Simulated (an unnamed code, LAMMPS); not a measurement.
## Amorphous carbon, 1000 atoms, cooled at 50 K/ps under 10 GPa

Cell 20.85 × 20.85 × 20.85 Å, C1000, 1000 atoms. Prepared with LCBOP (C.lcbop) (LAMMPS): heated to 4700 K at 1.8 g/cm3, cooled to 500 K at 50 K/ps under 10 GPa, released and minimised. 

That structure was relaxed on with PBE, support functions at accuracy medium on the grid of 420 eV in the unnamed code. Basis: localised support functions (accuracy medium) on a full density matrix. k-points: zone centre alone; occupations: Fermi-Dirac, 0.050 eV; spin polarisation not allowed. Spin-orbit coupling is left out.

Geometry partly relaxed: the largest remaining force component is 1.302 eV/Å.

Task: What does DFT change in the classical structure?

Result: The energy falls by 108.2 meV an atom over 16 steps; atoms move by 0.277 Å root mean square, 0.81 Å at most.
```tsv
quantity	classical minimum	after DFT steps
2-fold atoms (%)	3.0	2.7
3-fold atoms (%)	96.8	92.2
4-fold atoms (%)	0.2	5.1
spread of bond angles (°)	8.2	12.4
energy over diamond, each by its own level (eV/atom)	0.277	0.697
```
